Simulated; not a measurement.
Take BaS in the rock salt structure (space group Fm-3m, No. 225; a = 6.4288 Å) as the base. Axes: x, y, z lie along the cube axes.

Calculations: PBE/PAW, no SOC.

Before the change:

| Quantity | Result |
|---|---|
| Valence-band top at Γ | 0.00, 0.00, 0.00 eV |

One thing is altered: biaxial strain +1.25 %, plane normal [111], relaxed out of plane (Cartesian); in-plane vectors clamped, the third vector and the atoms free.

Predict the new valence-band top at Γ, ratio −ε⊥/ε∥ and in-plane stress.

The valence-band top at Γ (three highest levels, from the VBM) changes from 0.00, 0.00, 0.00 eV to 0.00, -0.05, -0.05 eV; the ratio −ε⊥/ε∥ comes out as 0.88; the mean in-plane stress (compression positive) amounts to -0.9 GPa.

The levels and masses belong to the bands next to the band gap. No phonon test of stability was made.
